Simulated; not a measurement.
Take AlAs in the zinc blende structure (space group F-43m, No. 216; a = 5.677 Å) as the base.

Calculations: r2SCAN, PAW, 500 eV (no spin-orbit coupling), earlier PAW set.

Base values:

* **Smallest direct gap**: 2.63 eV
* **Gap character**: indirect, Γ → X
* **Band gap**: 1.81 eV

Modification: every lattice vector is stretched by 1.67 %; the atoms relax in the strained cell.

Q: What happens to the smallest direct gap?

A: The smallest direct gap drops by 0.42 eV (2.63 eV → 2.21 eV).

Q: How does this affect the gap character?

A: The gap character remains indirect, Γ → X.

Q: Estimate the effect on the band gap.

A: The band gap rises by 0.07 eV, from 1.81 eV to 1.88 eV.

No phonon test of stability was made.
